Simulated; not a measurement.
**SiH2 on the (111) surface of silicon (2x2 Si adatom at T4; a constructed slab, bottom: 4 H on 4 bottom sites), one in a cell of 52 Å², started at the site 'top Si #2'**

The numbers are results of HSE06, at the PBE geometry (plane waves to 420 eV, PAW), not measurements.

Model: 40-atom slab, 12.9 Å thick at the start with caps and adatoms under the adsorbate (thin: gaps and levels are the slab's own), 3x3x1 mesh, Fermi-Dirac 0.01 eV, dipole correction, single point; on the structure that PBE left under its start's symmetry; no spin, no spin-orbit, no U, no dispersion correction. At the end it is bonded to 2 Si. In PBE this state lies 0.07 eV over the lowest of the starts that converged ('over Si at depth 1.3 Å', where the adsorbate broke or entered a bond of the host).

The energy of the end state, in which the adsorbate broke or entered a bond of the host, against SiH4(g) − H2(g) at the same level comes out as -0.64 eV. The gap of the slab on its k-mesh comes out as 0.75 eV, the highest filled level below the top vacuum level is 5.33 eV and the change of the step from the bottom to the top vacuum level, against the clean slab is 0.34 eV. The height of the binding atom over the mean of the host atoms within 0.3 Å of the top one comes out as 0.476 Å, the caution comes out as the clean host was not checked against rearrangement in a larger or rattled cell and the note comes out as in the relaxation the adsorbate left its starting site by 1.0 Å. The cost is very roughly 50 core-minutes.

A negative adsorption energy means that the adsorbate is more stable on the surface than in its reference.
